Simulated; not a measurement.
Results of PBEsol (PAW) for chalcopyrite LiInTe2.

Numerical settings: plane-wave cutoff 520 eV, 8×8×8 k mesh, Fermi–Dirac smearing 0.01 eV, scalar-relativistic PAW data made under PBE.

Results at a series of volumes:

```json
[
 {"V (Å³/atom)": "31.096", "E − E_lowest (meV/atom)": "4.50"},
 {"V (Å³/atom)": "31.743", "E − E_lowest (meV/atom)": "1.08"},
 {"V (Å³/atom)": "32.391", "E − E_lowest (meV/atom)": "0.00"},
 {"V (Å³/atom)": "33.039", "E − E_lowest (meV/atom)": "1.00"},
 {"V (Å³/atom)": "33.687", "E − E_lowest (meV/atom)": "3.87"}
]
```

**Question.** What bulk modulus B0 and pressure derivative B′ does a third-order Birch–Murnaghan fit give?

**Answer.** V0 = 32.391 Å³/atom, B0 = 25.8 GPa, B′ = 4.6 (fit to the energies at full precision).

Shape and atoms are relaxed at each volume.

Note: the bulk modulus comes from volumes at which shape and atoms were relaxed.

Spin–orbit coupling is not included.

Static lattice: no zero-point or thermal effects.

It cost roughly 70 core-minutes of CPU time.
